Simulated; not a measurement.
The parent structure is SnS2 in the CdI2 type structure (space group P-3m1, No. 164; layered, stacked along the Cartesian z axis).

```yaml
crystal:
  lattice:
    - [3.62596, 0.00000, 0.00000]
    - [-1.81298, 3.14018, 0.00000]
    - [0.00000, 0.00000, 5.57353]
  atoms:
    - { symbol: Sn, position: [0.00000, 0.00000, 0.00000] }
    - { symbol: S, position: [0.33333, 0.66667, 0.26441] }
    - { symbol: S, position: [0.66667, 0.33333, 0.73559] }
```

Calculations: Kohn–Sham DFT with the PBEsol-D3(BJ) functional, run with PAW and 420 eV plane waves, no SOC, earlier PAW set.

Base values:

| Item | Result |
|---|---|
| Volume per atom | 21.15 Å³ |
| Band gap | 0.96 eV |

Now apply this change: the layers are restacked (one layer a cell, next layer shifted by a/√3 the other way, start R-3m; a/√3 is a third of the long diagonal of a hexagonal layer's cell, and shifts in brackets are in units of the in-plane vectors) and relaxed.

Starting cell:

```
CELL_PARAMETERS angstrom
     -3.62596     0.00000     0.00000
     -1.81298    -3.14018     0.00000
     -1.81298    -1.04673     5.57353
ATOMIC_POSITIONS crystal
  S  0.33333 0.33333 0.00000
  Sn 0.91186 0.91186 0.26441
  S  0.49039 0.49039 0.52883
```

Predict the new volume per atom, gap between layers, energy relative to the base and band gap.

The volume per atom increases by 2.81 Å³ to 23.96 Å³; the gap between layers comes out as 3.42 Å; the energy rises by 46 meV/atom; the band gap increases by 0.31 eV, from 0.96 eV to 1.27 eV.

Whether these cells are dynamically stable was not tested.
